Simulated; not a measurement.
## PBE against r2SCAN: InHO2

Consider InHO2 (space group Pnnm, No. 58; a = 4.567 Å, b = 5.350 Å, c = 3.328 Å; a cell from a computed database, its experimental status unchecked).

(Cell as relaxed with PBE.)

Levels (PAW, earlier PAW set): PBE (420 eV, scalar-relativistic without spin-orbit coupling); r2SCAN (500 eV, spin-orbit coupling left out).

Each level relaxes its own structure.

```json
[
 {"quantity": "volume per atom", "PBE": "10.17 Å³", "r2SCAN": "?"},
 {"quantity": "space group", "PBE": "Pnnm (No. 58)", "r2SCAN": "?"},
 {"quantity": "band gap", "PBE": "1.84 eV", "r2SCAN": "?"},
 {"quantity": "gap character", "PBE": "direct at Γ", "r2SCAN": "?"}
]
```

### Question
Given the PBE results, estimate those of r2SCAN.

### Answer

- volume per atom, r2SCAN: 9.79 Å³
- space group, r2SCAN: Pnnm (No. 58)
- band gap, r2SCAN: 2.68 eV
- gap character, r2SCAN: direct at Γ

PBE's volume per atom lies 0.38 Å³ above r2SCAN's (3.8 %); PBE's band gap lies 0.84 eV below r2SCAN's; the two agree on the space group and gap character. Neither level is exact; r2SCAN is the comparison here, not a measurement.

Stability against distortions was not tested.
